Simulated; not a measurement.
**Stackings of TaS2 on MoSSe**

Shifts are of the upper layer in fractions of its own cell; each row is held in its registry by symmetry or ends near it. The vacuum step is the top level less the bottom one. Sheets (MoSSe trigonal-prismatic (1H); TaS2 trigonal-prismatic (1H); layers strained to one cell).

Methods: PBE+D3(BJ) (plane waves to 420 eV, PAW); PBE (plane waves to 420 eV, PAW); r2SCAN (plane waves to 500 eV, PAW). Geometries and values that name no level are of the first. Spin–orbit coupling is left out; the runs are not spin-polarised. A dipole correction is on.

| registry and contact | space group | spacing (Å) | energy over the lowest (meV/Å²) | vacuum step (eV) |
|---|---|---|---|---|
| antiparallel, no shift; facing atoms over hollows or bridges | P3m1 | 2.93 | 1.3 | -0.06 |
| antiparallel, shifted by (1/3,2/3); facing S atop Se | P3m1 | 3.42 | 12.3 | -0.05 |
| antiparallel, shifted by (2/3,1/3); facing atoms over hollows or bridges | P3m1 | 2.90 | 2.3 | -0.01 |
| parallel, no shift; facing S atop Se | P3m1 | 3.45 | 12.8 | -0.04 |
| parallel, shifted by (1/3,2/3); facing atoms over hollows or bridges | P3m1 | 2.92 | 1.9 | -0.06 |
| parallel, shifted by (2/3,1/3); facing atoms over hollows or bridges | P3m1 | 2.86 | 0.0 | -0.03 |
